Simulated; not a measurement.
Take Si in the diamond structure (space group Fd-3m, No. 227; a = 5.470 Å) as the base.

The other end (x = 1) is Ge in the diamond structure (space group Fd-3m, No. 227): 23.91 Å³/atom, gap zero.

All numbers come from PBE, without spin-orbit coupling.

Base values:

The valence-band top at Γ is 0.00, 0.00, 0.00 eV.

One thing is altered: a fraction x = 0.5 of the Si sites is given to Ge, ordered in a cell of 8 atoms (starting symmetry Pmma) and fully relaxed.

Tabulated Pauling electronegativity and covalent radius: Si 1.90, 1.11 Å; Ge 2.01, 1.20 Å.

Starting cell:

```xyz
8
Lattice="-2.8099 0.0000 -2.8099 -2.8099 0.0000 2.8099 0.0000 11.2396 0.0000" Properties=species:S:1:pos:R:3 pbc="T T T"
Si    -2.8099     2.8099     2.8099
Si    -2.8099     5.6198     0.0000
Ge    -2.8099     8.4297     2.8099
Ge    -2.8099     0.0000     0.0000
Ge    -4.2148     4.2148     1.4049
Ge    -1.4049     7.0247     1.4049
Si    -4.2148     9.8346     1.4049
Si    -1.4049     1.4049     1.4049
```

Task: What does the calculation give for the mixing energy after the change?

Result: The mixing energy comes out as +0.02 eV/atom (to 0.01 eV only: unlike meshes or grids).

Task: Predict the new gap character.

Result: The gap character (in this cell's own zone, which can be folded) comes out as indirect, Γ → Z.

Task: What happens to the valence-band top at Γ?

Result: The valence-band top at Γ (three highest levels, from the VBM) changes from 0.00, 0.00, 0.00 eV to 0.00, -0.04, -0.05 eV.

These are small ordered cells, not random alloys; other orderings at the same x differ. Whether these cells are dynamically stable was not tested. A zero or small gap of Ge can be the functional's error rather than a property of the material. Labels are those of the standard path for the cell's own space group.
